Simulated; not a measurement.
Here is the system:

```xyz
12
Lattice="5.3968 0.0000 0.0000 0.0000 5.3968 0.0000 0.0000 0.0000 5.3968" Properties=species:S:1:pos:R:3 pbc="T T T"
Fe     0.0000     2.6984     2.6984
Fe     2.6984     2.6984     0.0000
Fe     2.6984     0.0000     2.6984
Fe     0.0000     0.0000     0.0000
S      3.3170     4.7782     4.7782
S      2.0798     0.6186     0.6186
S      4.7782     0.6186     2.0798
S      0.6186     4.7782     3.3170
S      0.6186     3.3170     0.6186
S      4.7782     2.0798     4.7782
S      2.0798     2.0798     3.3170
S      3.3170     3.3170     2.0798
```

The cell is taken as given; by r2SCAN it stands under a pressure of 0.6 GPa.

Transport runs along the normal of the first two printed cell vectors, the (001) plane of the conventional cell.

The gap is the functional's own, uncorrected, and κ follows it; spin-orbit coupling is left out. Mid-gap means the computed energy nearest the middle.

### Question
Compute, with r2SCAN, the band gap and the smallest decay constant κ at mid-gap.

### Answer
Gap 0.96 eV on a 6×6×6 mesh; κ = 0.208 1/Å, at the zone centre.
